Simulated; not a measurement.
## Step by step: formation energy of GaAs (P3₂21) from the elements

Subject: the formation energy of GaAs (P3₂21) from the elements. Reaction: Ga (Cmce) + As (R-3m) → GaAs (P3₂21). Negative: the products are lower in energy. The value is per atom of the solid.

GaAs (P3₂21), 6 atoms in the cell; this is a structure built by hand that this text hasn't matched to a measured one. Conventional cell: a = 4.022 Å, b = 4.022 Å, c = 8.845 Å, α = 90.00°, β = 90.00°, γ = 120.00°.

The program with PAW potentials; structures come from PBE+D3(BJ) relaxations, nuclei static, no net charge. The program runs with its default PAW set. Other levels take these structures. The lattices are those relaxed with PBE+D3(BJ), so at other levels the solids can be strained. A dispersion term (D3(BJ), or D4 for r2SCAN) was computed beside these levels and is taken off wherever the name lacks it.

Total energies of the cells in eV, at zero smearing width. They compare only within one column; the weights balance every element.

```tsv
cell	atoms	weight	r2SCAN
GaAs (P3₂21)	6	+4/3	-25965.93084
Ga (Cmce)	4	−1	-15161.07055
As (R-3m)	2	−2	-9729.09520
```

r2SCAN: 4/3 × (-25965.93084) − (-15161.07055) − 2 × (-9729.09520) = -1.980 eV; dividing by 8 atoms gives -0.25 eV/atom.

What follows from the r2SCAN value: A formula unit of GaAs has 2 atoms, so it forms with -0.2475 × 2 = -0.495 eV, or -47.8 kJ/mol at 96.485 kJ/mol per eV.
